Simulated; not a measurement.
This concerns the energy of one form of MgZn3S4 over another. The value is E(A) − E(B), in meV per atom.

A: MgZn3S4 (C2), 32 atoms in the cell; this is a structure built by hand that this text hasn't matched to a measured one, k-point mesh 5×5×4 on the run's own vectors.
```xyz
32
Lattice="6.8455 -3.9519 0.0116 -6.8455 -3.9519 -0.0116 -0.0168 0.0000 -13.1870" Properties=species:S:1:pos:R:3 pbc="T T T"
Zn    -1.2021    -6.0043    -4.3035
Zn     4.5401    -3.9299    -1.0912
S     -1.1836    -5.9628    -1.8709
S      4.5320    -3.8942   -11.8974
Zn    -1.1923    -6.0146   -11.0006
Mg     4.5650    -3.9597    -7.6453
S     -1.1469    -5.9501    -8.5540
S      4.5443    -3.9523    -5.1558
Zn     2.3495    -3.9580    -4.2939
Zn     1.1755    -6.0146    -2.1864
S      2.3363    -3.9944    -1.8592
S      1.1668    -5.9628   -11.3161
Zn     2.3857    -3.9433   -10.9881
Zn     1.1853    -6.0043    -8.8835
S      2.3008    -3.9560    -8.5472
S      1.1301    -5.9501    -4.6330
Zn    -1.2066    -1.9025    -4.3038
Zn    -2.4025    -3.9433    -2.1989
S     -1.2405    -1.9236    -1.8551
S     -2.3531    -3.9944   -11.3278
Mg    -1.1811    -1.8959   -10.9990
Zn    -2.3663    -3.9580    -8.8931
S     -1.1330    -1.9881    -8.4858
S     -2.3176    -3.9560    -4.6399
Mg    -4.5818    -3.9597    -5.5417
Mg     1.1643    -1.8959    -2.1881
S     -4.5488    -3.8942    -1.2896
S      1.2237    -1.9236   -11.3319
Zn    -4.5569    -3.9299   -12.0958
Zn     1.1898    -1.9025    -8.8832
S     -4.5611    -3.9523    -8.0312
S      1.1162    -1.9881    -4.7012
```

B: MgZn3S4 (P1), 32 atoms in the cell; this is a structure built by hand that this text hasn't matched to a measured one, k-point mesh 5×5×3 on the run's own vectors.
```yaml
crystal:
  lattice:
    - [7.78807, -0.00294, 0.00031]
    - [-3.89658, 6.74498, -0.00037]
    - [0.00049, -0.00037, 12.73692]
  atoms:
    - { symbol: Mg, position: [0.83323, 0.16895, 0.00352] }
    - { symbol: Zn, position: [0.16783, 0.33429, 0.25359] }
    - { symbol: S, position: [0.83330, 0.16718, 0.19595] }
    - { symbol: S, position: [0.16755, 0.33323, 0.43937] }
    - { symbol: Zn, position: [0.83190, 0.16670, 0.49699] }
    - { symbol: Mg, position: [0.16700, 0.33549, 0.74628] }
    - { symbol: S, position: [0.82828, 0.16943, 0.68209] }
    - { symbol: S, position: [0.17045, 0.34142, 0.93823] }
    - { symbol: Mg, position: [0.33445, 0.16685, 0.00090] }
    - { symbol: Zn, position: [0.66693, 0.33496, 0.25321] }
    - { symbol: S, position: [0.33371, 0.16689, 0.19380] }
    - { symbol: S, position: [0.66630, 0.33437, 0.43826] }
    - { symbol: Zn, position: [0.33380, 0.16488, 0.49925] }
    - { symbol: Zn, position: [0.66792, 0.33483, 0.74616] }
    - { symbol: S, position: [0.33663, 0.16120, 0.68524] }
    - { symbol: S, position: [0.67096, 0.34134, 0.93212] }
    - { symbol: Zn, position: [0.33214, 0.66628, 0.00292] }
    - { symbol: Zn, position: [0.66641, 0.83139, 0.25130] }
    - { symbol: S, position: [0.33277, 0.66651, 0.18968] }
    - { symbol: S, position: [0.66704, 0.83211, 0.43744] }
    - { symbol: Zn, position: [0.33287, 0.66843, 0.49662] }
    - { symbol: Mg, position: [0.66554, 0.83228, 0.74910] }
    - { symbol: S, position: [0.33014, 0.67235, 0.68112] }
    - { symbol: S, position: [0.66283, 0.82595, 0.94194] }
    - { symbol: Zn, position: [0.83365, 0.66500, 0.00051] }
    - { symbol: Zn, position: [0.16561, 0.83248, 0.25101] }
    - { symbol: S, position: [0.83338, 0.66580, 0.18776] }
    - { symbol: S, position: [0.16583, 0.83338, 0.43643] }
    - { symbol: Zn, position: [0.83464, 0.66649, 0.49885] }
    - { symbol: Zn, position: [0.16609, 0.83077, 0.74851] }
    - { symbol: S, position: [0.83796, 0.66396, 0.68413] }
    - { symbol: S, position: [0.16288, 0.82482, 0.93549] }
```

Plane-wave PAW calculations with the program, its default PAW set, cutoff 420 eV. The structures are at rest with PBE; other levels are single points on them. HSE06 runs on coarser k-point meshes, mended by the PBE difference between the two meshes. Neutral cells; Fermi-Dirac smearing of at most 0.05 eV in the solids, energies taken to zero width. The lattices are those relaxed with PBE, so at other levels the solids can be strained, which adds to the spread. Both cells are relaxed on a coarser mesh till forces fall under 0.03 eV/Å, which some starts already meet; only B's start was prepared with the learned potential CHGNet. A dispersion term (D3(BJ), or D4 for r2SCAN) was computed beside these levels and is taken off wherever the name lacks it. The PAW files were made for PBE and serve at the other functionals too. Space groups of crystals are read within 0.01 Å. Nuclei at rest; no vibrational terms. No structure search was made; lower ones may exist. No phonons were computed, so the higher form may be unstable once its symmetry is let go.

Task: What is the computed value (PBE)?

Result: 65 meV/atom for A less B, so MgZn3S4 (P1) (B) lies lower.

Task: List the value at the remaining levels and say how far they part.

Result: 
| Level | value (meV/atom) | less PBE |
|---|---|---|
| HSE06 | 68 | 3 |

The levels shown span only 3 meV/atom, too little to tell them apart.
